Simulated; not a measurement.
# Sc₂B (model structure, started from the Ca2N type, R-3m, No. 166, 3 atoms in the cell): properties by level of theory

| level (code) | equilibrium lattice constant a (Å) | lattice parameter c (Å) | cohesive energy (eV/atom) |
|---|---|---|---|
| PBE | 3.600 | … | 4.88 |
| PBE-D3(BJ) | … | … | … |
| r²SCAN | … | … | 4.84 |
| r²SCAN+rVV10 | 3.628 | … | … |

Problem. What belongs in the gaps?

Solution. 
- PBE, lattice parameter c (Å): 16.300
- PBE-D3(BJ), equilibrium lattice constant a (Å): 3.316
- PBE-D3(BJ), lattice parameter c (Å): 17.139
- PBE-D3(BJ), cohesive energy (eV/atom): 5.21
- r²SCAN, equilibrium lattice constant a (Å): 3.610
- r²SCAN, lattice parameter c (Å): 16.424
- r²SCAN+rVV10, lattice parameter c (Å): 15.849
- r²SCAN+rVV10, cohesive energy (eV/atom): 4.99

The program's density-functional and Hartree–Fock values are scalar-relativistic unless marked +SOC, with PAW data made under PBE.

The crystal itself was run without spin with PBE, PBE-D3(BJ), r²SCAN, r²SCAN+rVV10; a magnetic state was not tried in these runs. With PBE-D3(BJ) the cell relaxed to a clearly different shape, with a shorter a and a longer c than at the other levels, so its row does not show the effect of dispersion on one and the same geometry. Whether each level has both shapes as separate minima was not tested.

Free atoms are spin-polarised, in the lowest state found; at levels without +SOC their spin–orbit coupling is left out.

A model structure was made by putting elements into a prototype or built by hand; it is no filed structure, need not be a known phase, and can be a saddle point held by its symmetry.
